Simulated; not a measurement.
Structures of equal composition on the (111) surface of silicon (Si plane on top): (√3x√3)R30° Sb adatom at H3; (√3x√3)R30° Sb adatom at T4. The slabs share one bottom face, and each structure is named by its start. These are constructed structures in small cells; real faces may alloy, dewet or reconstruct in larger ones, and not all known structures of the face are among them. Slabs of about 13 Å with all that they carry, Fermi-Dirac smearing of 0.025 eV. Bottom of the slabs: F caps. Relaxed from the named starts with such symmetry as they have, on meshes of like density; energies extrapolated to zero smearing; no spin-orbit coupling, no U. Spin-polarised runs, if any, are marked in brackets, and their order is one that fits the cell; the others ran without spin. Where a second, spin-polarised start was run, the lower counts.

All values below come from HSE06, at the PBE geometry (plane waves to 420 eV, PAW).

Problem. Rank these by energy per 1x1 cell (lowest first), as HSE06, at the PBE geometry gives it.

Solution. (√3x√3)R30° Sb adatom at T4 (0.000 eV, gap 1.55 eV on the mesh), (√3x√3)R30° Sb adatom at H3 (0.208 eV, gap 0.84 eV on the mesh)
